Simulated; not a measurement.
The structure below was relaxed with plane-wave PAW DFT at the PBEsol level (unnamed code 420 eV), no spin-orbit coupling.

Space group P3m1 (No. 156); a = b = 3.0466 Å, c = 5.6630 Å, α = β = 90.00°, γ = 120.00°

```tsv
atom	site	symmetry	x	y	z
Si	1b	3m.	0.3333	0.6667	0.9973
Pt	1c	3m.	0.6667	0.3333	0.5178
C	1b	3m.	0.3333	0.6667	0.3351
C	1c	3m.	0.6667	0.3333	0.8994
```

Q: Write out a cell with all atoms.

A: 
```
PtSiC2
1.0
    3.04656     0.00000     0.00000
   -1.52328     2.63840     0.00000
    0.00000     0.00000     5.66302
Si Pt C
1 1 2
Direct
  0.33333   0.66667   0.99731
  0.66667   0.33333   0.51782
  0.33333   0.66667   0.33507
  0.66667   0.33333   0.89940
```
This is the conventional cell.

Each cell is one ordered arrangement of few atoms, which overstates ordering effects compared with a random alloy. Whether these cells are dynamically stable was not tested. All final runs are without spin polarisation. The cell was made from SiC by this change: x(Pt) = 0.5, 4 atoms, P3m1.
